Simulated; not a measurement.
Start from VN in the zinc blende structure (space group F-43m, No. 216; a = 4.385 Å; a model cell, its experimental status unchecked; relaxed with 0.1 eV smearing). Axes: x, y, z lie along the cube axes.

Method: PBEsol/PAW, no spin-orbit coupling.

A first run, uniaxial strain ε_yy = +1.16 %, gives secant values C11 ≈ 330 GPa and C12 ≈ 200 GPa from its stress. A second run applies biaxial strain −1.71 %, plane normal [001], relaxed out of plane.

What does linear elasticity predict for −ε⊥/ε∥ in the second run, and what does the run give?

Linear elasticity: 2 C12/C11 = 1.21. The run gives 1.27; the difference comes partly from the rounding of C11 and C12 above, and otherwise from nonlinear terms at these strains and numerical noise.

Whether these cells are dynamically stable was not tested. The final runs are not spin-polarised.
